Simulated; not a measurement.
Start from HfO2 (space group P4_2/nmc, No. 137; a = 3.577 Å, c = 5.204 Å).

Method: r2SCAN, PAW, cutoff 500 eV, spin-orbit coupling left out, earlier PAW set.

Before the change:

Volume per atom: 11.10 Å³

One thing is altered: full substitution O → F, then cell and atoms are relaxed.

Question: What does the calculation give for the volume per atom after the change?

Answer: The volume per atom rises by 2.00 Å³ (11.10 Å³ → 13.10 Å³).

The magnetic state is the one reached from the starting moments; the real material's order can differ, and small cells can't hold many antiferromagnetic ones. Stability against distortions was not tested. As relaxed here, HfF2 is a hypothetical phase, not in the database extracts checked. HfF2 ended ferromagnetic, with a total moment of about 1.94 μB per formula unit. HfF2 (to Fm-3m) changed shape or symmetry markedly on relaxing and may have left the parent's structure type. This is not the structure that HfO2 has at room temperature and ambient pressure.
